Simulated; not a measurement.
Band offsets of ZnSe less ZnS at a (110) junction, both in the zinc blende type on the lattice of ZnSe, plain interfaces, from a superlattice of 11 ZnS and 7 ZnSe layers relaxed at PBE. Every level ran on that geometry; hybrids on coarser meshes.

Values marked by level come from PBE (plane waves to 420 eV, PAW); r2SCAN (plane waves to 500 eV, PAW); HSE06 (plane waves to 420 eV, PAW); HSE06 with spin-orbit coupling (plane waves to 420 eV, PAW). Geometries and values that name no level are of the first. Values not marked SOC have no spin–orbit coupling; PBE gaps are too small against experiment. Its k-point mesh 6×4×1, Fermi–Dirac width 0.01 eV. HSE06 ran on meshes of its own (5×4×5, 4×3×1, 4×3×5, 4×3×4); its edges and gaps are taken over the mesh and over extra points off it, mostly where PBE has its edges.

```json
[
 {"level": "PBE", "valence offset (eV)": "+0.28", "conduction offset (eV)": "+0.06", "alignment": "type II"},
 {"level": "r2SCAN", "valence offset (eV)": "+0.29", "conduction offset (eV)": "+0.12", "alignment": "type II"},
 {"level": "HSE06 edges, PBE line-up", "valence offset (eV)": "…", "conduction offset (eV)": "…", "alignment": "…"},
 {"level": "HSE06", "valence offset (eV)": "…", "conduction offset (eV)": "…", "alignment": "…"},
 {"level": "HSE06+SOC", "valence offset (eV)": "…", "conduction offset (eV)": "…", "alignment": "…"}
]
```

Complete the blanks.


- HSE06 edges, PBE line-up, valence offset (eV): +0.35
- HSE06 edges, PBE line-up, conduction offset (eV): +0.07
- HSE06 edges, PBE line-up, alignment: type II
- HSE06, valence offset (eV): +0.38
- HSE06, conduction offset (eV): +0.10
- HSE06, alignment: type II
- HSE06+SOC, valence offset (eV): +0.52
- HSE06+SOC, conduction offset (eV): +0.11
- HSE06+SOC, alignment: type II

Against the last row, PBE's valence offset differs by -0.24 eV and its conduction offset by -0.05 eV (PBE less that row).
